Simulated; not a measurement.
A structure of MgSe 7H (hccchhh) (a stacking that need not occur in nature) off equilibrium:

```yaml
crystal:
  lattice:
    - [4.23942, 0.00000, 0.00000]
    - [-2.11971, 3.67144, 0.00000]
    - [0.00000, 0.00000, 24.23029]
  atoms:
    - { symbol: Mg, position: [0.00000, 0.00000, 0.00000] }
    - { symbol: Se, position: [0.00000, 0.00000, 0.10714] }
    - { symbol: Mg, position: [0.66667, 0.33333, 0.14286] }
    - { symbol: Se, position: [0.66667, 0.33333, 0.25000] }
    - { symbol: Mg, position: [0.33333, 0.66667, 0.28571] }
    - { symbol: Se, position: [0.33333, 0.66667, 0.39286] }
    - { symbol: Mg, position: [0.00000, 0.00000, 0.42857] }
    - { symbol: Se, position: [0.00000, 0.00000, 0.53571] }
    - { symbol: Mg, position: [0.66667, 0.33333, 0.57143] }
    - { symbol: Se, position: [0.66667, 0.33333, 0.67857] }
    - { symbol: Mg, position: [0.00000, 0.00000, 0.71429] }
    - { symbol: Se, position: [0.00000, 0.00000, 0.82143] }
    - { symbol: Mg, position: [0.66667, 0.33333, 0.85714] }
    - { symbol: Se, position: [0.66667, 0.33333, 0.96429] }
```

These are PBE (plane waves to 420 eV, PAW) values and carry that method's errors. Spin–orbit coupling is left out. Its k-point mesh 9×9×2, Fermi–Dirac width 0.01 eV.

Problem. What forces act on the atoms (eV/Å, in the order given), and what is the pressure?

Solution. 
```tsv
atom	Fx	Fy	Fz
Mg1	0.000	0.000	-0.029
Se2	0.000	0.000	0.034
Mg3	0.000	0.000	-0.055
Se4	0.000	0.000	0.018
Mg5	0.000	0.000	-0.018
Se6	0.000	0.000	0.018
Mg7	0.000	0.000	-0.018
Se8	0.000	0.000	0.013
Mg9	0.000	0.000	0.008
Se10	0.000	0.000	0.029
Mg11	0.000	0.000	-0.029
Se12	0.000	0.000	0.029
Mg13	0.000	0.000	-0.029
Se14	0.000	0.000	0.029
```

Pressure: 0.00 GPa.
